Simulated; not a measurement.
The reference is InP in the zinc blende structure (space group F-43m, No. 216; a = 5.907 Å).

The other end (x = 1) is AlIn in the zinc blende structure (space group F-43m, No. 216; a hypothetical phase, not in the database extracts checked): 31.04 Å³/atom, gap zero; this end may not be an ambient phase.

All numbers come from plane-wave PAW DFT at the r2SCAN level (unnamed code 500 eV), spin-orbit coupling left out.

Al replaces a fraction x of P; each row is one arrangement (x, atoms in the cell, starting space group or random), fully relaxed.

One change was made to it. Results:

The band gap changes from 1.03 eV to zero; the mean first-shell distances amounts to P–In 2.577 Å (end compound 2.558 Å), Al–In 2.686 Å (end compound 2.722 Å); the volume per atom rises by 1.234 Å³ (25.76 Å³ → 27.00 Å³).

Which of these changes matches the shifts?
A) x(Al) = 0.75, 8 atoms, Cm
B) x(Al) = 0.667, 6 atoms, I-4m2
C) x(Al) = 0.5, 4 atoms, P-4m2
D) x(Al) = 0.25, 8 atoms, R3m
E) x(Al) = 0.25, 8 atoms, Amm2

E, x(Al) = 0.25, 8 atoms, Amm2. For comparison, the mean first-shell distances in the other runs: x(Al) = 0.25, 8 atoms, R3m gives P–In 2.547 Å (end compound 2.558 Å), Al–In 2.809 Å (end compound 2.722 Å); x(Al) = 0.75, 8 atoms, Cm gives P–In 2.618 Å (end compound 2.558 Å), Al–In 2.774 Å (end compound 2.722 Å); x(Al) = 0.5, 4 atoms, P-4m2 gives P–In 2.526 Å (end compound 2.558 Å), Al–In 2.781 Å (end compound 2.722 Å); x(Al) = 0.667, 6 atoms, I-4m2 gives P–In 2.503 Å (end compound 2.558 Å), Al–In 2.769 Å (end compound 2.722 Å).

Each cell is one ordered arrangement of few atoms, which overstates ordering effects compared with a random alloy. Whether these cells are dynamically stable was not tested. All final runs are without spin polarisation. Under x(Al) = 0.75, 8 atoms, Cm, x(Al) = 0.5, 4 atoms, P-4m2 and x(Al) = 0.667, 6 atoms, I-4m2 the cell changed shape so far that it is another structure.
